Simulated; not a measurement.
# How far PBE and PBEsol part for RhSi, biaxial strain −4.55 %, plane normal [001], relaxed out of plane

The parent structure is RhSi (space group Pnma, No. 62; a = 5.5827 Å, b = 3.1058 Å, c = 6.4203 Å; a cell from a computed database, its experimental status unchecked). Axes: x, y, z lie along a, b, c of the conventional cell.

(Cell as relaxed with PBE.)

Levels (PAW): PBE (420 eV, scalar-relativistic without spin-orbit coupling); PBEsol (420 eV, without spin-orbit coupling).

Each level relaxes its own structure.

```
base                  PBE    PBEsol
---------------  --------  --------
volume per atom  13.92 Å³  13.49 Å³
band gap             zero      zero
```

One thing is altered: biaxial strain −4.55 %, plane normal [001], relaxed out of plane (Cartesian); in-plane vectors clamped, the third vector and the atoms free.

```json
[
 {"quantity": "pressure (mean of the normal stresses, compression positive)", "PBE": "10.7 GPa", "PBEsol": "11.5 GPa"},
 {"quantity": "shortest interatomic distance", "PBE": "2.388 Å", "PBEsol": "2.366 Å"},
 {"quantity": "band gap", "PBE": "zero", "PBEsol": "zero"}
]
```

PBE's pressure lies 0.8 GPa below PBEsol's; PBE's shortest interatomic distance lies 0.022 Å above PBEsol's (1.0 %); the two agree on the band gap. Neither level is exact; PBEsol is the comparison here, not a measurement.

Whether these cells are dynamically stable was not tested. All final runs are without spin polarisation. A zero or small gap of RhSi can be the functional's error rather than a property of the material.
